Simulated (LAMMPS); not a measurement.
Ta (bcc) at 3950 K and zero pressure, started from the crystal, with several potentials, in cells of 2000 (EAM), 1024 (MEAM) and 250 atoms (SNAP).

Potentials compared:
- EAM-type CuTa.eam.alloy: classical MD, pair style eam/alloy, file CuTa.eam.alloy (LAMMPS); X. W. Zhou, R. A. Johnson,  H. N. G. Wadley, Phys. Rev. B, 69, 144113 (2004)
- MEAM library.meam-Ta: classical MD, pair style meam, file library.meam (library.meam-Ta) (LAMMPS); Baskes, Phys Rev B, 46, 2727-2742 (1992)
- SNAP Ta06A.snap: MD with a machine-learned potential, pair style snap, file Ta06A.snap (LAMMPS); Thompson, Swiler, Trott, Foiles and Tucker, arxiv.org, 1409.3880 (2014)

| potential | state | volume | first peak of g(r) | coordination number | self-diffusion coefficient of Ta (not corrected for cell size) | mean frequency of the atoms' velocity spectrum (diffusive part included) | rough cost (ms per atom and simulated ps) |
|---|---|---|---|---|---|---|---|
| EAM-type CuTa.eam.alloy | liquid | 19.914 ± 0.002 Å³/atom | 2.79 Å, height 2.2 | 13.5 (counted to 4.06 Å) | (5.57 ± 0.08) × 10^-5 cm²/s | 3.0 THz | 1 to 3 |
| MEAM library.meam-Ta | liquid | 22.762 ± 0.008 Å³/atom | 2.70 Å, height 2.0 | 7.50 (counted to 3.50 Å) | (5.8 ± 0.2) × 10^-5 cm²/s | 3.5 THz | 1 to 3 |
| SNAP Ta06A.snap | liquid | 19.82 ± 0.02 Å³/atom | 2.79 Å, height 2.3 | 13.7 (counted to 4.10 Å) | (6.2 ± 0.3) × 10^-5 cm²/s | - | 30 to 100 |

Costs are rough: whole-run CPU time with set-up and analysis, from shared machines, in bands a factor of about three wide.

Caution: the potential MEAM library.meam-Ta is a first-neighbour MEAM set with a 4 Å cutoff, used here without a parameter file and away from the static properties it was fitted to.

States go by the mean squared displacement: a species diffuses where it passes 1.5 Å², still rises and gives D over 1e-6 cm²/s; a crystal has left its structure where atoms lie 0.35 Å off their sites on average or a cubic box changes its shape by 3 %, or the axial ratios of another lie 8 % off the starting cell's, which the potential's own relaxation can also do.

Errors of D are the spread over four groups of atoms in one short run; a floor of about 5 %, a picked value, is safer.

The ± values are statistical; the model's systematic error is not in them.
